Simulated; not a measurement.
## Point defects in TaC

Base system: a 24-atom supercell of TaC in the rock salt structure (space group Fm-3m, No. 225; a = 4.4400 Å) at its relaxed geometry.

One neutral defect a cell, atoms relaxed at fixed cell.

Computed with Kohn–Sham DFT with the PBEsol functional, run with PAW and 420 eV plane waves, no spin-orbit coupling, earlier PAW set.

Candidates:
(a) Ta vacancy
(b) Ge on a C site
(c) Mo on a C site

Base values:

The pressure is -0.1 GPa.

Task: Order them by pressure, lowest first.

Result: (a) Ta vacancy (-3.3 GPa), (b) Ge on a C site (16.0 GPa), (c) Mo on a C site (22.2 GPa)

In so small a cell the defect repeats every few ångströms: this is an ordered compound, not a dilute defect. The final runs are not spin-polarised. An odd electron count without spin: Ta11C12. The Mo atom relaxes well off the centre of the C site.
